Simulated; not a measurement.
Start of a relaxation of Ga(P,N) alloy cell Ga4NP3 (zinc blende start), prepared with a machine-learned potential:

```
CELL_PARAMETERS angstrom
      0.00152     5.28813     5.28872
      5.29024     0.00000     5.29024
      5.28872     5.28813     0.00152
ATOMIC_POSITIONS crystal
  Ga 0.97392 0.02608 0.97392
  Ga 0.01296 0.01786 0.51296
  Ga 0.00241 0.49759 0.00241
  Ga 0.01296 0.45622 0.51296
  Ga 0.51296 0.01786 0.01296
  Ga 0.47392 0.02608 0.47392
  Ga 0.51296 0.45622 0.01296
  Ga 0.50241 0.49759 0.50241
  P  0.12641 0.11377 0.12641
  N  0.12634 0.12366 0.62634
  P  0.12641 0.63342 0.12641
  P  0.11859 0.63141 0.61859
  N  0.62634 0.12366 0.12634
  P  0.62641 0.11377 0.62641
  P  0.61859 0.63141 0.11859
  P  0.62641 0.63342 0.62641
```

Level of theory: PBE (plane waves to 420 eV, PAW). Spin–orbit coupling is left out. Its k-point mesh 4×4×4, Fermi–Dirac width 0.01 eV.

Held fixed: nothing of the cell; free forces relaxed under 0.03 eV/Å.

Task: What does it relax into, and how much energy is released?

Result: The energy falls by 0.281 eV, and the end has space group Amm2, which the start had and the run cannot lower.

```
CELL_PARAMETERS angstrom
      0.00339     5.27743     5.28643
      5.28982     0.00000     5.28982
      5.28643     5.27743     0.00339
ATOMIC_POSITIONS crystal
  Ga 0.98036 0.01964 0.98036
  Ga 0.01091 0.01423 0.51091
  Ga 0.00057 0.49943 0.00057
  Ga 0.01091 0.46396 0.51091
  Ga 0.51091 0.01423 0.01091
  Ga 0.48036 0.01964 0.48036
  Ga 0.51091 0.46396 0.01091
  Ga 0.50057 0.49943 0.50057
  P  0.12587 0.12381 0.12587
  N  0.12255 0.12745 0.62255
  P  0.12587 0.62446 0.12587
  P  0.12298 0.62702 0.62298
  N  0.62255 0.12745 0.12255
  P  0.62587 0.12381 0.62587
  P  0.62298 0.62702 0.12298
  P  0.62587 0.62446 0.62587
```
